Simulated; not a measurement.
ZnSe under load (space group I-4m2), PBEsol with spin-orbit coupling, rigid bands. Condition of this run: biaxial stress xx = yy = -2 GPa (compression positive) (the target of the relaxation). Band gap 0.94 eV, N_c = 7.05e17 cm⁻³ and N_v = 6.54e18 cm⁻³ at 300 K, conductivity masses along y (a = (0.00, 2.89, 2.72) Å; b = (2.89, 0.00, 2.72) Å; c = (2.89, 2.89, 0.00) Å) of 0.0971 mₑ (electrons) and 0.632 mₑ (holes). Take k_BT = 0.02585 eV.

### Question
What thermal injection velocity √(2k_BT/πm) limits a ballistic channel along the direction named?

### Answer
1.73e7 cm/s for electrons and 6.77e6 cm/s for holes, a ratio of √(m_h/m_e) = 2.55, for dilute carriers.

### Question
What built-in voltage has an abrupt junction with N_A = 1e17 and N_D = 1e17 cm⁻³, all dopants ionised?

### Answer
V_bi = E_g/e − (k_BT/e) ln(N_c N_v/(N_A N_D)) = 0.94 − 0.02585 × 6.13 = 0.78 V, for the computed gap.

### Question
A film of it is 8 nm thick, with its normal along the direction named. Estimate the confinement energies in an infinite well.

### Answer
ħ²π²/(2m t²) = 0.376 eV·nm²/(m/mₑ × t²) gives 60.5 meV for electrons and 9.30 meV for holes, so the gap would widen to about 1.01 eV. Finite barriers and nonparabolic bands lower this, and with several valleys or bands the heaviest mass along the normal sets the lowest level, not this average.

Rigid bands with the computed gap; masses take one relaxation time for all states.
